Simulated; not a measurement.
How a calculation on a (101) slab of Co (cut from a parent of space group no. 194; 12 atoms in the cell) responds to its settings

```xyz
12
Lattice="2.4286 0.0000 0.0000 1.2143 8.2242 0.0000 0.0000 0.0000 18.0329" Properties=species:S:1:pos:R:3 pbc="T T T"
Co     1.7708     0.5653     7.0343
Co     2.9851     4.9464     6.0000
Co     1.7708     2.8455     6.1724
Co     2.9851     6.5094     7.8961
Co     0.5565     0.0275     9.1027
Co     1.7708     4.4085     8.0685
Co     0.5565     2.3076     8.2408
Co     1.7708     5.9715     9.9645
Co     2.9851     7.7138    11.1711
Co     2.9851     3.8707    10.1369
Co     1.7708     1.7698    10.3093
Co     2.9851     5.4337    12.0329
```
Moments meant for the start (each program seeds them in its own way; μB, in the order of the atoms Co Co Co Co Co Co Co Co Co Co Co Co): 3.0 3.0 3.0 3.0 3.0 3.0 3.0 3.0 3.0 3.0 3.0 3.0.

Base run A: PBE, PAW files run with an electronic-structure code, self-consistent single point.

Its settings: basis.ecutwfc = 30.9 Ry; kpoints.mp_grid.grid = 7 7 1; hamiltonian.xc = pbe; hamiltonian.pseudopotentials = {kind: paw} (the program's default PAW files); magnetization.spin_polarized = true; scf.occupations.method = fermi_dirac; scf.occupations.width = 0.0073 Ry; efield.axis = 3; efield.dipole_correction = true.

The starting cell comes from a database of computed structures (which also holds hypothetical and non-ambient phases and stackings), without a prior relaxation at this level. The slab is cut from that crystal, and its faces are unrelaxed. Its lattice was rescaled in the plane by a random factor within 2.5 % of one. The magnetic order is the one reached from the typed start; others were not searched systematically. Without a gap this mesh is coarse (it stands for a supercell whose shortest in-plane vector is 17 Å).

ΔF is the free energy per atom less that of run A. 

These are the values that this program gave, and no reference: magnetic slabs can end in a higher state.

```
run  kpoints.mp_grid.grid, scf.occupations.width  ΔF (meV/atom)  largest force (eV/Å)  size of the net moment (μB/atom)  TS (meV/atom)  k-points
---  -------------------------------------------  -------------  --------------------  --------------------------------  -------------  --------
A                               7 7 1, 0.0073 Ry           0.00                 0.681                              1.70           42.1        16
B                               5 5 1, 0.0022 Ry           23.1                 0.772                              1.78            3.3         9
C                               5 5 1, 0.0073 Ry            5.1                 0.741                              1.77           40.9         9
D                                5 5 1, 0.022 Ry         -182.4                 0.646                              1.57          462.4         9
E                               6 6 1, 0.0022 Ry            6.6                 0.753                              1.74            2.9        13
F                               6 6 1, 0.0073 Ry          -10.3                 0.715                              1.75           38.7        13
G                                6 6 1, 0.022 Ry         -193.0                 0.625                              1.58          455.9        13
H                               7 7 1, 0.0022 Ry           19.3                 0.704                              1.69            3.9        16
I                                7 7 1, 0.022 Ry         -189.0                 0.621                              1.54          463.9        16
J                               8 8 1, 0.0022 Ry           11.9                 0.747                              1.74            3.4        21
K                               8 8 1, 0.0073 Ry           -5.8                 0.719                              1.75           39.8        21
L                                8 8 1, 0.022 Ry         -190.7                 0.631                              1.57          459.0        21
```

Run H against A: The free energy rises by 19.3 meV/atom, the largest force goes from 0.681 to 0.704 eV/Å and the size of the net moment hardly changes (1.70 to 1.69 μB/atom).

Run C against A: The free energy rises by 5.1 meV/atom, the largest force goes from 0.681 to 0.741 eV/Å and the size of the net moment goes from 1.70 to 1.77 μB/atom.

Run I against A: The free energy falls by 189 meV/atom, the largest force goes from 0.681 to 0.621 eV/Å and the size of the net moment goes from 1.70 to 1.54 μB/atom.

Keys are those of the program.
